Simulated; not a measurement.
The starting structures come from a database of crystals and need not be the phases stable at ambient conditions.

 Where the default PAW files enter, the runs use the earlier of the program's two default sets.

# Evanescent states of ScF₃ (R-3c, not sure to be the ambient phase, 8 atoms a cell, 16.4 Å³ an atom) along the normal of (001)

Method: r2SCAN (plane waves, PAW).

The gap is the functional's own, uncorrected, and κ follows it; spin-orbit coupling is left out.

Energies count from the valence-band top; κ is the least over a 6×6 mesh across the current.

```
E (eV)     κ (1/Å)  where
------  ----------  -----
0.16         0.351      Γ
0.48         0.465      Γ
0.80         0.515      Γ
1.12         0.553      Γ
1.44         0.583      Γ
1.76    (withheld)      Γ
2.08    (withheld)      Γ
2.40    (withheld)      Γ
2.72    (withheld)      Γ
3.04    (withheld)      Γ
3.36    (withheld)      Γ
3.68    (withheld)      Γ
4.00    (withheld)      Γ
4.32    (withheld)      Γ
4.64    (withheld)      Γ
4.96    (withheld)      Γ
5.28    (withheld)      Γ
5.60         0.572      Γ
5.92         0.540      Γ
6.24         0.492      Γ
6.56         0.396      Γ
6.88         0.197      Γ
```

Problem. Complete the blanks.

Solution. 
- 1.76, κ (1/Å): 0.606
- 2.08, κ (1/Å): 0.624
- 2.40, κ (1/Å): 0.637
- 2.72, κ (1/Å): 0.646
- 3.04, κ (1/Å): 0.651
- 3.36, κ (1/Å): 0.653
- 3.68, κ (1/Å): 0.652
- 4.00, κ (1/Å): 0.647
- 4.32, κ (1/Å): 0.640
- 4.64, κ (1/Å): 0.629
- 4.96, κ (1/Å): 0.614
- 5.28, κ (1/Å): 0.596
